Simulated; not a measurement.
# Short convergence ladders for Li2Al (Cmcm, 6 atoms in the cell)

```
Li2Al
1.0
    2.29917    -4.84774     0.00000
    2.29917     4.84774     0.00000
    0.00000     0.00000     4.44419
Li Al
4 2
Direct
  0.24139   0.75861   0.25000
  0.75861   0.24139   0.75000
  0.58986   0.41014   0.25000
  0.41014   0.58986   0.75000
  0.92502   0.07498   0.25000
  0.07498   0.92502   0.75000
```

Base method: LDA (PW92), default PAW files made with PBE (plane waves).

Base settings: basis.ecutwfc = 420 eV; kpoints.mp_grid.grid = 8 8 8; hamiltonian.xc = lda; hamiltonian.pseudopotentials = {kind: paw} (the program's default PAW files); scf.occupations.method = gaussian; scf.occupations.width = 0.1 eV.

Core times come from one kind of shared machine, to one figure; runs under 30 s give none.

**Zone-centre phonons against the cutoff**

In this ladder: phonons.method = dfpt.

The mesh stays at the base's, so the ladder's end is converged at best in this setting alone.

Frequencies are those of the unrelaxed cell, without the LO-TO term of polar crystals.

Only quantities that move along the ladder and can be compared are tabulated.

```tsv
basis.ecutwfc	highest zone-centre frequency (cm⁻¹)	lowest optical frequency (cm⁻¹)	core time / last (rough)
210 eV	379.5	111.7	0.3
250 eV	376.7	94.1	0.2
295 eV	375.7	103.6	0.3
355 eV	375.1	104.0	0.5
420 eV	374.9	104.1	0.6
505 eV	374.9	104.0	0.6
630 eV	374.9	104.1	1
```

Coarsest basis.ecutwfc that holds the lowest optical frequency within 2 cm⁻¹ of the last step, with all finer ones: 295 eV, at about 0.3 of the last step's time; the step before is off by 10 cm⁻¹.

Coarsest basis.ecutwfc that holds the highest zone-centre frequency within 2 cm⁻¹ of the last step, with all finer ones: 250 eV, at about 0.2 of the last step's time; the step before is off by 4.6 cm⁻¹.

**Zone-centre phonons against the mesh**

In this ladder: phonons.method = dfpt.

Frequencies are those of the unrelaxed cell, without the LO-TO term of polar crystals.

Only quantities that move along the ladder and can be compared are tabulated.

| kpoints.mp_grid.grid | highest zone-centre frequency (cm⁻¹) | lowest optical frequency (cm⁻¹) | core time / last (rough) |
|---|---|---|---|
| 2 2 2 | 353.3 | 103.2 | – |
| 3 3 3 | 382.0 | 87.0 | – |
| 4 4 4 | 390.4 | 113.2 | – |
| 5 5 5 | 376.4 | 109.3 | – |
| 6 6 6 | 376.8 | 105.2 | 0.05 |
| 10 10 9 | 380.0 | 99.2 | 0.2 |
| 15 15 14 | 378.9 | 106.0 | 0.9 |
| 18 18 17 | 379.8 | 106.9 | 1 |

Coarsest kpoints.mp_grid.grid that holds the highest zone-centre frequency within 2 cm⁻¹ of the last step, with all finer ones: 10 10 9, at about 0.2 of the last step's time; the step before is off by 3.0 cm⁻¹.

Coarsest kpoints.mp_grid.grid that holds the lowest optical frequency within 2 cm⁻¹ of the last step, with all finer ones: 15 15 14; the step before is off by 7.7 cm⁻¹.

**The force threshold of a relaxation**

On Li₂Al (Cm, 6 atoms in the cell): one atom moved by 0.15 angstrom.

In this ladder: relax = atoms.

The mesh stays at the base's, so the ladder's end is converged at best in this setting alone.

Only quantities that move along the ladder and can be compared are tabulated.

```csv
relax.f_tol,largest force left (eV/Å),relaxation steps,core time / last (rough)
0.2 eV/Å,0.0081,3,0.6
0.1 eV/Å,0.0078,3,0.5
0.05 eV/Å,0.0075,4,0.5
0.03 eV/Å,0.0073,4,0.4
0.02 eV/Å,0.0076,4,0.5
0.01 eV/Å,0.0081,4,0.5
0.005 eV/Å,0.0003,5,0.7
0.001 eV/Å,0.0003,6,1
```

Coarsest relax.f_tol that holds the largest force left within 0.005 eV/Å of the last step, with all finer ones: 0.005 eV/Å; the step before is off by 0.0078 eV/Å.

On the base run: the starting cell comes from a database of computed structures (which also holds hypothetical and non-ambient phases and stackings), without a prior relaxation at this level. Its lattice was rescaled by up to half a per cent.

Keys are those of the program.
